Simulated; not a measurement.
GaN: alloy series

Start from GaN in the zinc blende structure (space group F-43m, No. 216; a = 4.498 Å).

The other end (x = 1) is AlN in the zinc blende structure (space group F-43m, No. 216): 10.43 Å³/atom, gap 3.94 eV; this end may not be an ambient phase.

Al replaces a fraction x of Ga; each row is one arrangement (x, atoms in the cell, starting space group or random), fully relaxed.

Levels (PAW): r2SCAN (500 eV, scalar-relativistic without spin-orbit coupling); HSE06 (420 eV, without spin-orbit coupling).

Band gaps by level, all at the geometries relaxed with r2SCAN:

| case | r2SCAN | HSE06 |
|---|---|---|
| base | 2.17 eV | 3.00 eV |
| x(Al) = 0.25, 8 atoms, Pmm2 | 2.72 eV | 3.53 eV |
| x(Al) = 0.25, 8 atoms, P-43m | 2.82 eV | 3.63 eV |
| x(Al) = 0.333, 6 atoms, Imm2 | 2.96 eV | [?] |
| x(Al) = 0.5, 8 atoms, R3m | 3.07 eV | [?] |
| x(Al) = 0.5, 8 atoms, Pmn2_1 | 3.23 eV | 4.02 eV |
| x(Al) = 0.75, 8 atoms, P-4m2 | 3.83 eV | 4.45 eV |
| x(Al) = 0.75, 8 atoms, I-42m | 3.98 eV | [?] |

Task: What belongs in the blanks?

Result: 
- x(Al) = 0.333, 6 atoms, Imm2, HSE06: 3.76 eV
- x(Al) = 0.5, 8 atoms, R3m, HSE06: 3.87 eV
- x(Al) = 0.75, 8 atoms, I-42m, HSE06: 4.61 eV

Single points use the geometry relaxed with r2SCAN. HSE06 was sampled on its mesh, a few special points and the semilocal edge points, so its gap is an upper bound. Each cell is one ordered arrangement of few atoms, which overstates ordering effects compared with a random alloy. No phonon test of stability was made. This is not the structure that GaN has at room temperature and ambient pressure. This is not the structure that AlN has at room temperature and ambient pressure.
